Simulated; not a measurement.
**Ga3Co: response to strain**

The reference is Ga3Co (space group P4_2/mnm, No. 136; a = 6.168 Å, c = 6.361 Å; non-magnetic). Axes: x, y, z lie along a, b, c of the conventional cell.

Strains are applied to the cell and any free atomic positions relax; under biaxial strain the out-of-plane vector relaxes too.

Level of theory: PBEsol (PAW, scalar-relativistic without spin-orbit coupling).

Candidates:
(a) uniaxial strain ε_zz = −4.34 %
(b) biaxial strain +1.66 %, plane normal [001], relaxed out of plane
(c) biaxial strain −3.19 %, plane normal [001], relaxed out of plane

Notes on the quantities. energy relative to the base: free energy F.

Order them by energy relative to the base, highest first.

(c) biaxial strain −3.19 %, plane normal [001], relaxed out of plane (+23 meV/atom), (a) uniaxial strain ε_zz = −4.34 % (+15 meV/atom), (b) biaxial strain +1.66 %, plane normal [001], relaxed out of plane (+5.5 meV/atom)

Without a gap, meshes like the base's 6×6×6 leave anisotropic stresses uncertain by several tenths of a GPa, and small strain energies with them. Whether these cells are dynamically stable was not tested. Starting moments died away, wholly or in part, for the base; another magnetic solution may exist. All final runs are without spin polarisation.
